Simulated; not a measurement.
Consider the following.

```
CELL_PARAMETERS angstrom
      0.00000     3.18342     3.18342
      3.18342     0.00000     3.18342
      3.18342     3.18342     0.00000
ATOMIC_POSITIONS crystal
  Mg 0.75000 0.75000 0.75000
  Mg 0.25000 0.25000 0.25000
  Ge 0.00000 0.00000 0.00000
```

Method: r2SCAN with spin-orbit coupling, rigid bands (plane waves, PAW). Cell: cell and atoms relaxed with r2SCAN.

Task: What conductivity effective mass do dilute holes have at 300 K?

Result: 0.45 mₑ.

Task: What conductivity effective mass do dilute electrons have at 300 K?

Result: 0.27 mₑ.

Task: And the band gap?

Result: 0.38 eV at this level; semilocal functionals usually fall short of the measured gap.

Rigid bands, one relaxation time for all states, no polarons.
